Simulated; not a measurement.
Elastic constant C12 of fluorite ZrO₂ (high-temperature phase) at several levels of theory

No measured value is used here.

```json
[
 {"level (code)": "LDA", "value (GPa)": "118", "cell (Å³/atom)": "10.58"},
 {"level (code)": "PBE", "value (GPa)": "___", "cell (Å³/atom)": "11.16"},
 {"level (code)": "PBE-D3(BJ)", "value (GPa)": "___", "cell (Å³/atom)": "10.97"},
 {"level (code)": "r²SCAN", "value (GPa)": "104", "cell (Å³/atom)": "10.98"},
 {"level (code)": "r²SCAN+rVV10", "value (GPa)": "107", "cell (Å³/atom)": "10.92"},
 {"level (code)": "PBE0", "value (GPa)": "105", "cell (Å³/atom)": "10.86"}
]
```

**Question.** Complete the blanks.

**Answer.** 
- PBE, value (GPa): 93.8
- PBE-D3(BJ), value (GPa): 99.1

LDA, PBE, PBE-D3(BJ), r²SCAN, r²SCAN+rVV10, PBE0: symmetry holds this phase in the static calculation, where it need not be a minimum. PBE-D3(BJ): the dispersion coefficients are held fixed in the derivatives. Each level is taken at its own relaxed cell. Cutoffs differ between the levels. The program's density-functional and Hartree–Fock values are scalar-relativistic unless marked +SOC, with PAW data made under PBE.
